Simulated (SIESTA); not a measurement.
Band structure of TiS₂ (P-3m1, 3 atoms in the cell).

```yaml
crystal:
  lattice:
    - [1.66988, -2.89231, 0.00000]
    - [1.66988, 2.89231, 0.00000]
    - [0.00000, 0.00000, 5.58258]
  atoms:
    - { symbol: Ti, position: [0.00000, 0.00000, 0.00000] }
    - { symbol: S, position: [0.33333, 0.66667, 0.25000] }
    - { symbol: S, position: [0.66667, 0.33333, 0.75000] }
```

Level of theory: GGA PBE, numerical atomic orbitals DZP, PseudoDojo PBE standard norm-conserving potentials (rewritten from UPF to PSML) run with SIESTA.

Settings: XC.functional = GGA; XC.authors = PBE; potentials = PseudoDojo PBE standard; PAO.BasisSize = DZP; PAO.EnergyShift = 0.005 Ry; MeshCutoff = 350 Ry; kgrid.MonkhorstPack = 11 11 6; OccupationFunction = FD; ElectronicTemperature = 1160.45 K; MaxSCFIterations = 150; SCF.Mixer.Method = Broyden; SCF.Mixer.Weight = 0.2; SCF.Mixer.History = 6; SCF.DM.Tolerance = 1.0E-05.

The starting cell has typed, rounded lattice constants, without a prior relaxation at this level. Its lattice was rescaled by a random factor within 2.5 % of one. Spin polarisation is off, so a magnetic state, if there is one, cannot be reached. Values carry the incompleteness of an atom-centred basis.

Levels in eV from the Fermi level, bands 9 to 14:
| point | 9 | 10 | 11 | 12 | 13 | 14 |
|---|---|---|---|---|---|---|
| Γ | -2.95 | 0.11 | 0.26 | 0.26 | 0.52 | 0.52 |
| M | -3.11 | -2.78 | -2.76 | -1.58 | 0.24 | 1.68 |
| K | -4.38 | -2.76 | -2.76 | -2.43 | 1.26 | 1.98 |
| A | -2.90 | -2.53 | 0.06 | 0.06 | 0.50 | 0.50 |
| L | -2.98 | -2.98 | -1.21 | -1.21 | -0.11 | 1.68 |
| H | -4.01 | -3.19 | -2.27 | -2.27 | 1.28 | 1.60 |

Bands cross the Fermi level along this path, so the cell is metallic at this level.

Higher empty bands are left out: an atom-centred basis made for the valence describes them poorly.
